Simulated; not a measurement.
Start from CoSi (space group P2_13, No. 198; a = 4.431 Å; non-magnetic). Axes: x, y, z lie along the cube axes.

Computed with PBE (PAW, scalar-relativistic without spin-orbit coupling), earlier PAW set.

Strains are applied to the cell and any free atomic positions relax.

One change was made to it. Results:

```csv
quantity,base,after
energy relative to the base (free energy F),0 meV/atom,+12 meV/atom
shortest interatomic distance,2.317 Å,2.285 Å
"pressure (mean of the normal stresses, compression positive)",0.0 GPa,0.5 GPa
```

Q: What was done to the base?
A) tensor shear ε_xz = −2.70 %
B) uniaxial strain ε_xx = +3.67 %
C) uniaxial strain ε_zz = −0.58 %

A: A, tensor shear ε_xz = −2.70 %. For comparison, the energy relative to the base in the other runs: uniaxial strain ε_zz = −0.58 % gives +0.4 meV/atom; uniaxial strain ε_xx = +3.67 % gives +15 meV/atom.

Stability against distortions was not tested. Seeded moments were not kept for the base. The final runs are not spin-polarised.
